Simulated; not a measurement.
A computed series for ZnSnP2: point defects

Base system: a 16-atom supercell of ZnSnP$_{2}$ in the chalcopyrite structure (space group I-42d, No. 122) at its relaxed geometry.

```
ZnSnP2
1.0
   -5.70234     5.70234     0.00000
    2.85117     2.85117     5.71777
    2.85117     2.85117    -5.71777
Zn Sn P
4 4 8
Direct
  0.25000   0.50000   0.00000
  0.75000   0.00000   0.50000
  0.00000   0.00000   0.00000
  0.50000   0.50000   0.50000
  0.75000   0.50000   0.00000
  0.25000   0.00000   0.50000
  0.00000   0.50000   0.50000
  0.50000   0.00000   0.00000
  0.98888   0.11388   0.36388
  0.48888   0.61388   0.86388
  0.01112   0.63612   0.88612
  0.51112   0.13612   0.38612
  0.73888   0.63612   0.38612
  0.23888   0.13612   0.88612
  0.26112   0.61388   0.36388
  0.76112   0.11388   0.86388
```

One neutral defect a cell, atoms relaxed at fixed cell.

Method: Kohn–Sham DFT with the PBE functional, run with PAW and 420 eV plane waves, spin-orbit coupling left out.

```json
[
 {"change": "perfect supercell", "largest displacement of a host atom from its site in the perfect cell": "–", "pressure": "0.0 GPa"},
 {"change": "Ge on a Sn site", "largest displacement of a host atom from its site in the perfect cell": "[?]", "pressure": "[?]"},
 {"change": "P on a Sn site (antisite)", "largest displacement of a host atom from its site in the perfect cell": "0.20 Å", "pressure": "-2.1 GPa"},
 {"change": "Sn on a P site (antisite)", "largest displacement of a host atom from its site in the perfect cell": "0.38 Å", "pressure": "2.8 GPa"},
 {"change": "H interstitial (started 2.33 Å from the nearest host atom)", "largest displacement of a host atom from its site in the perfect cell": "0.27 Å", "pressure": "1.2 GPa"},
 {"change": "Zn on a Sn site (antisite)", "largest displacement of a host atom from its site in the perfect cell": "0.13 Å", "pressure": "-2.2 GPa"}
]
```

### Question
Some entries are withheld; estimate them.

### Answer

- Ge on a Sn site, largest displacement of a host atom from its site in the perfect cell: 0.14 Å
- Ge on a Sn site, pressure: -1.9 GPa

The cell is small, so the values are those of an ordered compound at a high defect concentration; dilute-limit values will differ. A case with no gap was solved on a k-mesh chosen for an insulator, which is coarse for it. Seeded moments were not kept for Ge on a Sn site, P on a Sn site (antisite), Sn on a P site (antisite) and H interstitial (started 2.33 Å from the nearest host atom) and more.
